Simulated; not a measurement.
```yaml
crystal:
  lattice:
    - [3.53375, 0.00000, 0.00000]
    - [-1.76687, 3.06031, 0.00000]
    - [0.00000, 0.00000, 34.57563]
  atoms:
    - { symbol: Tl, position: [0.00000, 0.00000, 0.00000] }
    - { symbol: Tl, position: [0.33333, 0.66667, 0.08265] }
    - { symbol: Tl, position: [0.66667, 0.33333, 0.16677] }
    - { symbol: Tl, position: [0.00000, 0.00000, 0.25000] }
    - { symbol: Tl, position: [0.33333, 0.66667, 0.33323] }
    - { symbol: Tl, position: [0.66667, 0.33333, 0.41735] }
    - { symbol: Tl, position: [0.00000, 0.00000, 0.50000] }
    - { symbol: Tl, position: [0.66667, 0.33333, 0.58265] }
    - { symbol: Tl, position: [0.33333, 0.66667, 0.66677] }
    - { symbol: Tl, position: [0.00000, 0.00000, 0.75000] }
    - { symbol: Tl, position: [0.66667, 0.33333, 0.83323] }
    - { symbol: Tl, position: [0.33333, 0.66667, 0.91735] }
```

Computed with PBE (plane waves to 420 eV, PAW). No spin–orbit coupling; with elements this heavy it could change a fault energy this small. Its k-point mesh 27×27×4, Fermi–Dirac width 0.1 eV.

Q: This stack holds a planar fault. Which, and at what energy?

A: 2 × twin boundary in 3C of Tl (in a parent form that need not be the stable one), layers hccccchccccc; about -15 mJ/m² each.
